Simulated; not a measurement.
Band offset of AlN/ZnO (10-10) on ZnO by the potential line-up, from a (10-10) superlattice of 4 layers of AlN and 4 of ZnO (both in the wurtzite type), in-plane lattice that of ZnO strained by -1 %; the cell holds Al8N8Zn8O8. Offsets are the edge of ZnO less that of AlN.

Levels used, each named beside its values: PBE (plane waves to 420 eV, PAW); r2SCAN (plane waves to 500 eV, PAW); HSE06 (plane waves to 420 eV, PAW); HSE06 with spin-orbit coupling (plane waves to 420 eV, PAW). Geometries and values that name no level are of the first. Values not marked SOC have no spin–orbit coupling; PBE gaps are too small against experiment. Its k-point mesh 7×5×1, Fermi–Dirac width 0.01 eV. HSE06 ran on meshes of its own (5×3×1, 6×4×4, 5×3×3); its edges and gaps are taken over the mesh and over extra points off it, mostly where PBE has its edges.

```
quantity (eV)                                          AlN    ZnO
---------------------------------------------------  -----  -----
valence edge over the bulk's mean potential (HSE06)  2.394  1.926
conduction edge over the same (HSE06)                7.089  4.361
```

In the superlattice the mean electrostatic potential energy in ZnO lies -0.057 eV against that in AlN (PBE).

Work out the offsets.

Valence: 1.926 − (2.394) + (-0.057) = -0.52 eV. Conduction: 4.361 − (7.089) + (-0.057) = -2.78 eV.
